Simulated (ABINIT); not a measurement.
ABINIT is run on Cs3Pt (P1, 4 atoms in the cell), and the run fails. The aim is a self-consistent single point with DFT, PBEsol, plane waves, PAW (JTH v2.0 PBE PAW, files made for PBE).

Cell that was meant: a = 5.7777 Å, b = 5.7777 Å, c = 5.7777 Å, α = 90.00°, β = 90.00°, γ = 90.00°.

Part of the input:

```
ngkpt 3 3 3
nshiftk 1
shiftk 0 0 0
nstep 2
tolvrs 1.0e-11
prtwf 0
prtden 0
```

The program printed (abridged):

```
--- !BeginCycle
solver: {iscf: 17, nstep: 2, nline: 4, wfoptalg: 10, }
tolerances: {tolvrs: 1.00E-11, }
...

     iter   Etot(hartree)      deltaE(h)  residm     nres2
 ETOT  1  -88.324005318048    -8.832E+01 2.681E-02 3.465E+00
 ETOT  2  -88.406817242800    -8.281E-02 2.582E-03 1.244E+00

 Cartesian components of stress tensor (hartree/bohr^3)
  sigma(1 1)=  5.14472299E-04  sigma(3 2)=  9.45987056E-07
  sigma(2 2)=  5.15851590E-04  sigma(3 1)=  1.21684505E-07
  sigma(3 3)=  5.14478923E-04  sigma(2 1)= -7.56998123E-07
 scprqt:  WARNING -
  nstep=    2 was not enough SCF cycles to converge;
  density residual=  1.244E+00 exceeds tolvrs=  1.000E-11

 ----iterations are completed or convergence reached----

 reduced coordinates (array xred) for    4 atoms
       0.996873004370      0.001385000015      0.496484002172
   [... lines left out ...]
 Fermi (or HOMO) energy (eV) =   2.57166   Average Vxc (eV)=  -8.08794
   [... lines left out ...]
   5.43396
 prteigrs : prtvol=0 or 1, do not print more k-points.

--- !EnergyTerms
kinetic             :  2.38077310060003E+01
hartree             :  1.54662320675557E+01
xc                  : -3.90324500059625E+01
Ewald energy        : -7.19339131892841E+01
psp_core            :  5.40517704177653E+00
local_psp           : -4.83154751204631E+01
internal            : -8.76710214832114E+01
'-kT*entropy'       : -1.11727185825234E-03
total_energy        : -8.76721387550697E+01
total_energy_eV     : -2.38568022149138E+03
...

-Cartesian components of stress tensor (GPa)         [Pressure= -1.5150E+01 GPa]
- sigma(1 1)=  1.51362951E+01  sigma(3 2)=  2.78318954E-02
- sigma(2 2)=  1.51768752E+01  sigma(3 1)=  3.58008113E-03
- sigma(3 3)=  1.51364900E+01  sigma(2 1)= -2.22716500E-02

 Calculation completed.
```

**Question.** Find the mistake and give the fix.

**Answer.** The fault is an iteration limit that is too low. The loop is cut before its threshold is met, so whatever is printed at the end is not self-consistent. To fix it, raise the limit, or leave it to the default. The run ended unconverged after 2 iterations.

An input that runs soundly differs in these lines (not the only fix; some lines may just follow from the change or write a value another way):
```diff
-nstep 2
+nstep 100
```

With that input, the run converged in 18 iterations: free energy E − TS -2405.43 eV; Fermi level (on the code's own zero) 2.55 eV; pressure -1.45 GPa; largest force (vector length) 0.067 eV/Å (DFT, PBEsol, plane waves, PAW (JTH v2.0 PBE PAW, files made for PBE)).

On the sound input: the starting cell comes from a database of computed structures (which also holds hypothetical and non-ambient phases and stackings), without a prior relaxation at this level. Its atoms were displaced at random from the sites of space group no. 221. Spin polarisation is off. The potentials were made for another functional than the one used. Without a gap this mesh is coarse (it stands for a supercell whose shortest vector is 17 Å).

These are the values that this program gave, and no reference: the one-centre exchange-correlation terms come from a truncated expansion.
